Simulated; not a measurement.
Start of a relaxation of La2O3(0001)-slab (10 atoms):

```
CELL_PARAMETERS angstrom
      3.93000     0.00000     0.00000
     -1.96500     3.40348     0.00000
      0.00000     0.00000    28.46500
ATOMIC_POSITIONS crystal
  O  0.33333 0.66667 0.31617
  La 0.66667 0.33333 0.33982
  O  0.00000 0.00000 0.39250
  La 0.33333 0.66667 0.44517
  O  0.66667 0.33333 0.46882
  O  0.33333 0.66667 0.53118
  La 0.66667 0.33333 0.55483
  O  0.00000 0.00000 0.60750
  La 0.33333 0.66667 0.66018
  O  0.66667 0.33333 0.68383
```

All values below come from PBE+D3(BJ) (plane waves to 420 eV, PAW). Spin–orbit coupling is left out. Its k-point mesh 9×9×1, Fermi–Dirac width 0.01 eV.

Held fixed: cell quantities c, alpha, beta; free forces relaxed under 0.01 eV/Å.

### Question
What does it relax into, and how much energy is released?

### Answer
The energy falls by 0.135 eV, and the end has space group P-3m1, which the start had and the run cannot lower.

```
CELL_PARAMETERS angstrom
      3.85045     0.00000     0.00000
     -1.92522     3.33458     0.00000
      0.00000     0.00000    28.46500
ATOMIC_POSITIONS crystal
  O  0.33333 0.66667 0.31201
  La 0.66667 0.33333 0.33553
  O  0.00000 0.00000 0.39021
  La 0.33333 0.66667 0.44422
  O  0.66667 0.33333 0.46862
  O  0.33333 0.66667 0.53138
  La 0.66667 0.33333 0.55578
  O  0.00000 0.00000 0.60979
  La 0.33333 0.66667 0.66447
  O  0.66667 0.33333 0.68799
```
